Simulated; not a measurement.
## One-dimensional Ni body, 11 atoms a period

These are PBE (plane waves to 420 eV, PAW) values and carry that method's errors. Mesh 1×1×8. Collinear spin, started with parallel moments, and moments remain. Periodic along z alone, with about 11 Å of vacuum beside it. A hypothetical model. Symmetry and one short period hold its shape; lower forms weren't sought. Pairing along the axis, which can open a gap, is among the distortions not tried. No Hubbard term is applied. Fermi–Dirac width 0.05 eV.

```
Property                                                        Value
-----------------------------------------------  --------------------
period along the axis (11 atoms)                              8.187 Å
largest distance between nuclei across the axis                2.45 Å
net spin moment                                      9.79 μB a period
PBE gap                                          none (under 0.01 eV)
work function (PBE)                                           4.61 eV
```

```xyz
11
Lattice="13.5000 0.0000 0.0000 0.0000 13.5000 0.0000 0.0000 0.0000 8.1871" Properties=species:S:1:pos:R:3 pbc="T T T"
Ni     7.9644     6.7500     0.0000
Ni     5.9125     7.6871     0.7443
Ni     6.5480     5.5227     1.4886
Ni     7.7675     7.4204     2.2328
Ni     5.5348     7.0993     2.9771
Ni     7.2396     5.6221     3.7214
Ni     7.2396     7.8779     4.4657
Ni     5.5348     6.4007     5.2100
Ni     7.7675     6.0796     5.9543
Ni     6.5480     7.9773     6.6985
Ni     5.9125     5.8129     7.4428
```
